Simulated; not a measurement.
A 16-atom cell of (V,Cr)2AlC started in the 211 MAX phase structure, site fractions V 0.875, Cr 0.125, short-range order +0.11 in the first shell of the mixed sites (0 is random, a negative value favours unlike neighbours), space group Pm at the end. The mixed sublattice has 8 sites.

The mixing enthalpy is taken against the end members in the 211 MAX phase type (which need not be the stable form of AlV2C and AlCr2C), relaxed in the same cell and mesh.

Calculation: PBE (plane waves to 420 eV, PAW). No spin–orbit coupling; the runs are not spin-polarised. Its k-point mesh 10×6×3, Fermi–Dirac width 0.05 eV.

```tsv
cell	energy at zero smearing (eV)
AlV2C	-26461.525
AlCr2C	-30178.669
Al4CrV7C4	-26926.149
```

### Question
Work out the mixing enthalpy per mixed site and the interaction parameter Ω of a regular solution.

### Answer
With x = 1/8 of the second end member, ΔH = [-26926.149 − 7/8 × (-26461.525) − 1/8 × (-30178.669)] / 8 = 2 meV against the separate end members. Ω = ΔH / x(1 − x) = 22 meV.
